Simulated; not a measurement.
System: cubic perovskite RbZnF3. Method: PBE-D3(BJ) (plane waves, PAW).

Run with plane-wave cutoff 520 eV, 8×8×8 k mesh, Fermi–Dirac smearing 0.01 eV, scalar-relativistic PAW data made under PBE.

Computed points:

| V (Å³/atom) | E − E_lowest (meV/atom) | P (GPa) |
|---|---|---|
| 13.489 | 13.06 | 5.16 |
| 13.776 | 5.57 | 3.24 |
| 14.063 | 1.34 | 1.52 |
| 14.350 | 0.00 | 0.00 |
| 14.637 | 1.25 | -1.36 |
| 14.924 | 4.80 | -2.58 |
| 15.211 | 10.41 | -3.66 |

Question: Estimate the bulk modulus from the pressures at 14.063 and 14.637 Å³/atom, and compare it with a fit to all energies.

Answer: B = −V dP/dV. Between V = 14.063 and 14.637 Å³/atom, dP/dV = (-1.36 − (1.52))/(14.637 − 14.063) = -5.02 GPa per Å³/atom; at the midpoint 14.350 Å³/atom this gives B ≈ 72.0 GPa. The third-order Birch–Murnaghan fit gives V0 = 14.350 Å³/atom, B0 = 72.1 GPa, B′ = 4.7, which lies within 1 % of that estimate.

Measured, for comparison: equilibrium volume per atom 14.01 Å³/atom (temperature not stated, not corrected to a static lattice; as tabulated in Moreira and Dias (2007), arXiv:cond-mat/0703451). Computed (rounded) less measured: equilibrium volume per atom +2.4 %.

Computed values are for the static lattice.

Cost on a shared machine: roughly 50 core-seconds.
